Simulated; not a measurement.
## Ti3Hg: pressure series

Base system: Ti₃Hg in the A15 (Cr3Si type) structure (space group Pm-3n, No. 223; a = 5.120 Å).

Cell and atoms are relaxed at each pressure.

Computed with an electronic-structure code, PBEsol, PAW, cutoff 420 eV, spin-orbit coupling left out.

| pressure (GPa) | volume per atom (Å³/atom) |
|---|---|
| -2 | 17.049 |
| -1 | ? |
| 0 | 16.781 |
| 0.3 | 16.743 |
| 0.7 | 16.693 |
| 1.5 | 16.597 |
| 5 | 16.201 |
| 7.5 | 15.947 |
| 10 | 15.712 |

Q: Fit the third-order Birch–Murnaghan form P(V) = (3B₀/2)[(V₀/V)^(7/3) − (V₀/V)^(5/3)]·[1 + (3/4)(B₀′ − 4)((V₀/V)^(2/3) − 1)] (squares taken in P) to the rows shown and predict the withheld row.

A: Least squares on the printed values gives V₀ = 16.782 Å³/atom, B₀ = 131 GPa, B₀′ = 4.4; this predicts 16.912 Å³/atom, and the run gives 16.913 Å³/atom, in agreement.

Load acts through the strain it causes; cell and atoms are relaxed under it. Whether these cells are dynamically stable was not tested. No other phases were tried under pressure. All final runs are without spin polarisation.
